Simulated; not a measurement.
Defect: Al-vacancy pair (Al on one host Nb site, one Nb site vacant) in bcc Nb, neutral cell. The step: the Al atom itself jumps into the vacancy (Al-vacancy distance between ideal sites 2.87 Å throughout); the atom moves 2.61 Å along (0.46, 0.46, 0.45) of the unit cell; the moving atom starts with neighbours 4 Nb at 2.89, 2 Nb at 2.91, Nb at 2.96, 2 Nb at 3.13, Nb at 3.15, 2 Nb at 3.35, Nb at 3.47 Å and ends with 4 Nb at 2.89, 2 Nb at 2.91, Nb at 2.96, 2 Nb at 3.13, Nb at 3.15, 2 Nb at 3.35, Nb at 3.47 Å. A PBE band (plane-wave PAW, a 2×2×3 k-point mesh shifted by half a step, 36 host sites, 28 SCF runs with any check of the saddle's order, static, no finite-size correction) gives a forward barrier of 0.64 eV. The saddle point's order was not checked, and it lies on a symmetry element of the cell, where a band can be held. Forms of the defect that were not tried may lie lower. The start lies 0.17 eV above the lowest site run (PBE).

Single points at the band's start and saddle point can refine it. Rough cost of one point, in units of the band's mean SCF (shared machines, not all with the same processor):

| Level | Cost of one point |
|---|---|
| PBE, a 3×3×4 k-point mesh shifted by half a step | about 3 |
| r2SCAN at 500 eV, a 2×2×3 k-point mesh shifted by half a step | about 3 |

Which of these move the barrier by more than 0.1 eV, and how far does each move it?

PBE, a 3×3×4 k-point mesh shifted by half a step: 0.00 eV; r2SCAN at 500 eV, a 2×2×3 k-point mesh shifted by half a step: +0.13 eV. Each functional is compared with PBE at the same k-points.

The program is an electronic-structure code.
